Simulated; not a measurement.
Base system: CuI in the zinc blende structure (space group F-43m, No. 216; a = 5.939 Å).

Modification: full substitution Cu → Ag; the structure is relaxed again.

Levels (PAW, earlier PAW set): PBEsol (420 eV, without spin-orbit coupling); r2SCAN (500 eV, without spin-orbit coupling); HSE06 (420 eV, without spin-orbit coupling); PBEsol+SOC (420 eV, noncollinear with spin-orbit coupling); HSE06+SOC (420 eV, noncollinear with spin-orbit coupling).

At the geometry relaxed with PBEsol, these levels gave the following band gaps, in shuffled order: (a) 2.21 eV, (b) 1.82 eV, (c) 2.49 eV, (d) 0.97 eV, (e) 1.20 eV.

**Question.** Match each gap to its level.

**Answer.** (a) HSE06+SOC; (b) r2SCAN; (c) HSE06; (d) PBEsol+SOC; (e) PBEsol.

Single points use the geometry relaxed with PBEsol. The spin-orbit shifts are approximate. With I present, leaving out spin-orbit coupling can change the band edges. Stability against distortions was not tested. The runs without spin-orbit coupling are not spin-polarised.
